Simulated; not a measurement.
The parent structure is CoP (space group Pnma, No. 62; non-magnetic).

```yaml
crystal:
  lattice:
    - [4.99962, 0.00000, 0.00000]
    - [0.00000, 3.23499, 0.00000]
    - [0.00000, 0.00000, 5.46863]
  atoms:
    - { symbol: Co, position: [0.50173, 0.25000, 0.69556] }
    - { symbol: Co, position: [0.49827, 0.75000, 0.30444] }
    - { symbol: Co, position: [0.99827, 0.75000, 0.19556] }
    - { symbol: Co, position: [0.00173, 0.25000, 0.80444] }
    - { symbol: P, position: [0.69008, 0.25000, 0.08278] }
    - { symbol: P, position: [0.30992, 0.75000, 0.91722] }
    - { symbol: P, position: [0.80992, 0.75000, 0.58278] }
    - { symbol: P, position: [0.19008, 0.25000, 0.41722] }
```

Cartesian axes are those of the cell as printed.

The values are results of plane-wave PAW DFT at the PBEsol level (unnamed code 420 eV), no spin-orbit coupling, not measurements.

For the base:

| Property | Result |
|---|---|
| Band gap | zero |
| Volume per atom | 11.06 Å³ |

One thing is altered: biaxial strain −0.27 %, plane normal [001], relaxed out of plane (Cartesian); in-plane vectors clamped, the third vector and the atoms free.

Question: Estimate the effect on the band gap.

Answer: The band gap remains zero.

Question: What happens to the volume per atom?

Answer: The volume per atom decreases by 0.035 Å³ to 11.02 Å³.

Stability against distortions was not tested. Seeded moments were not kept for the base. The final runs are not spin-polarised.
